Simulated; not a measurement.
Sb2Te3 with two functionals, biaxial strain −2.70 %, plane normal [001], relaxed out of plane

The reference is Sb2Te3 in the Bi2Te3 type structure (space group R-3m, No. 166; a = 4.2764 Å, c = 29.8258 Å (hexagonal axes)). Axes: x lies along a and z along c of the hexagonal cell.

(Cell as relaxed with PBE-D3(BJ).)

Levels (PAW, earlier PAW set): PBE-D3(BJ) (420 eV, no spin-orbit coupling); r2SCAN+rVV10 (500 eV, no SOC).

Each level relaxes its own structure.

```tsv
base	PBE-D3(BJ)	r2SCAN+rVV10
volume per atom	31.49 Å³	32.82 Å³
lattice parameter a	4.276 Å	4.287 Å
```

It is then changed as follows: biaxial strain −2.70 %, plane normal [001], relaxed out of plane (Cartesian); in-plane vectors clamped, the third vector and the atoms free.

| quantity | PBE-D3(BJ) | r2SCAN+rVV10 |
|---|---|---|
| pressure (mean of the normal stresses, compression positive) | 1.3 GPa | 1.5 GPa |
| energy relative to the base (free energy F) | +10 meV/atom | +12 meV/atom |
| volume per atom | 30.67 Å³ | 32.00 Å³ |

PBE-D3(BJ)'s pressure lies 0.2 GPa below r2SCAN+rVV10's; PBE-D3(BJ)'s energy relative to the base lies 1.5 meV/atom below r2SCAN+rVV10's; PBE-D3(BJ)'s volume per atom lies 1.33 Å³ below r2SCAN+rVV10's (4.2 %). Neither level is exact; r2SCAN+rVV10 is the comparison here, not a measurement.

A case with no gap was solved on a k-mesh chosen for an insulator, which is coarse for it. No phonon test of stability was made. All final runs are without spin polarisation.
